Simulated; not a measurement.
A 65-atom cell of Ag interstitial in zinc-blende ZnS, charge +1, off equilibrium (a step of a relaxation). Method: PBE, PAW (plane waves to 420 eV). 2×2×2 shifted k-points, no spin polarisation. The relaxation began from host sites, with small random moves. Other starts of this defect can end lower.

```
65
Lattice="10.887 0.000 0.000 0.000 0.000 -10.887 0.000 10.887 0.000" Properties=species:S:1:pos:R:3 pbc="T T T"
Zn    -0.007    -0.011     0.016
Zn    -0.052     2.678    -2.766
Zn     2.724     2.683     0.031
Zn     2.687    -0.053    -2.695
S      1.291     4.160    -1.313
S      1.276     1.297    -4.119
S      4.148     1.298    -1.275
S      4.159     4.170    -4.125
Zn    -0.053     5.500     0.054
Zn    -0.014     8.155    -2.720
Zn     2.727     8.167     0.014
Zn     2.760     5.513    -2.713
S      1.347     9.512    -1.343
S      1.353     6.814    -4.093
S      4.095     6.821    -1.345
S      4.086     9.525    -4.086
Zn    -0.054    -0.061    -5.506
Zn    -0.005     2.725    -8.161
Zn     2.726     2.768    -5.494
Zn     2.722     0.002    -8.164
S      1.349     4.098    -6.815
S      1.348     1.355    -9.518
S      4.088     1.356    -6.804
S      4.086     4.090    -9.518
Zn    -0.004     5.460    -5.442
Zn    -0.014     8.165    -8.159
Zn     2.730     8.172    -5.448
Zn     2.724     5.451    -8.160
S      1.365     9.515    -6.820
S      1.360     6.815    -9.508
S      4.074     6.821    -6.818
S      4.076     9.514    -9.507
Zn     5.496    -0.061     0.062
Zn     5.533     2.719    -2.695
Zn     8.170     2.722     0.017
Zn     8.169     0.000    -2.721
S      6.820     4.096    -1.343
S      6.809     1.353    -4.091
S      9.516     1.355    -1.345
S      9.515     4.093    -4.095
Zn     5.443     5.456     0.012
Zn     5.453     8.174    -2.721
Zn     8.164     8.170     0.009
Zn     8.168     5.457    -2.726
S      6.816     9.516    -1.360
S      6.822     6.822    -4.076
S      9.512     6.820    -1.361
S      9.513     9.516    -4.078
Zn     5.444     0.001    -5.452
Zn     5.442     2.721    -8.170
Zn     8.165     2.726    -5.447
Zn     8.164    -0.017    -8.161
S      6.815     4.075    -6.820
S      6.815     1.363    -9.509
S      9.514     1.368    -6.816
S      9.514     4.079    -9.510
Zn     5.511     5.514    -5.507
Zn     5.459     8.169    -8.165
Zn     8.165     8.171    -5.459
Zn     8.165     5.452    -8.166
S      6.805     9.526    -6.802
S      6.808     6.809    -9.523
S      9.522     6.809    -6.803
S      9.523     9.521    -9.520
Ag     2.742     2.760    -2.712
```

Question: Which atoms (counted from 1) feel the largest forces, and how much energy is released by the end of this relaxation?

Answer: 
```csv
atom,Fx,Fy,Fz,size (eV/Å)
Zn3,-0.05,0.26,0.61,0.66
Zn2,-0.56,0.24,0.23,0.65
Zn12,-0.22,0.48,-0.04,0.53
Zn4,0.17,-0.41,-0.10,0.46
Zn19,0.03,-0.15,-0.39,0.42
```
Relaxation lowers the energy by 0.16 eV.
